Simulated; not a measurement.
NiAs-type CoSb, treated with PBE0-D3(BJ) (plane waves, PAW).

Run with plane-wave cutoff 460 eV, 9×9×6 k mesh (along the axes of the cell as run), Fermi–Dirac smearing 0.05 eV, no spin polarisation, scalar-relativistic PAW data made under PBE.

Computed at the level's own relaxed cell.

Give the computed lattice parameter a and lattice parameter c.


- lattice parameter a: 3.760 Å
- lattice parameter c: 5.085 Å

Note: the run has no spin polarisation, so it can have missed a magnetic state.

Spin–orbit coupling is not included.

Computed values are for the static lattice.

The program is a first-principles code.
